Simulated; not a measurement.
Results of r²SCAN+rVV10 (PAW) for zinc-blende ZnO (metastable phase).

Numerical settings: plane-wave cutoff 560 eV, 12×12×12 k mesh, Fermi–Dirac smearing 0.01 eV, scalar-relativistic PAW data made under PBE.

The direct gap at Γ against volume; x = 100 ln(V/11.689 Å³). One gap is withheld.

```tsv
V (Å³/atom)	x	gap (eV)
10.987	-6.19	1.171
11.221	-4.09	1.142
11.455	-2.02	1.113
11.689	0.00	1.085
11.922	1.97	1.057
12.156	3.92	1.029
12.390	5.82	?
```

Task: Fit a straight line to the rows shown, give the volume deformation potential and predict the withheld gap.

Result: Means of the 6 rows: x̄ = -1.068, ȳ = 1.0995 eV. Σ(x − x̄)(y − ȳ) = -1.0038 and Σ(x − x̄)² = 71.524, so the slope is -0.0140 eV per unit of x, and dE_g/d ln V = -1.4 eV. At x = 5.82: 1.0995 + (-0.0140) × (5.82 − (-1.068)) = 1.003 eV. The run gives 1.002 eV, 0.001 eV below the line.

Measured, for comparison: band gap 3.27 eV (temperature not stated, no zero-point or thermal correction, thin film (phase not grown in bulk); the source names no primary; as tabulated in Aras and Kılıç (2014), arXiv:1312.4272). Computed (rounded) less measured: band gap -2.18 eV.
